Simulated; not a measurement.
The starting structures come from a database of crystals and need not be the phases stable at ambient conditions.

By PBEsol, the system below comes out a metal.

The ballistic (Sharvin) conductance counts the channels at the Fermi level: G/A = (e²/h) × channels of both spins per area.

```yaml
crystal:
  lattice:
    - [3.96034, 0.00000, 0.00000]
    - [0.00000, 3.96034, 0.00000]
    - [0.00000, 0.00000, 3.96034]
  atoms:
    - { symbol: Ta, position: [0.50000, 0.50000, 0.50000] }
    - { symbol: O, position: [0.00000, 0.50000, 0.50000] }
    - { symbol: O, position: [0.50000, 0.00000, 0.50000] }
    - { symbol: O, position: [0.50000, 0.50000, 0.00000] }
```

Space group of this cell: Pm-3m, ReO3 type. The cell is taken as given; by PBEsol its mean pressure is -5.5 GPa.

The current flows along the normal of the first two printed cell vectors, the (001) plane of the conventional cell. The run is non-magnetic (no spin polarization) and without spin-orbit coupling; the value is a mean over 0.1 eV about the Fermi level.

Question: Give the ballistic conductance per area that PBEsol run with an electronic-structure code yields.

Answer: 0.43 × 10¹⁵ S/m² for both spins.
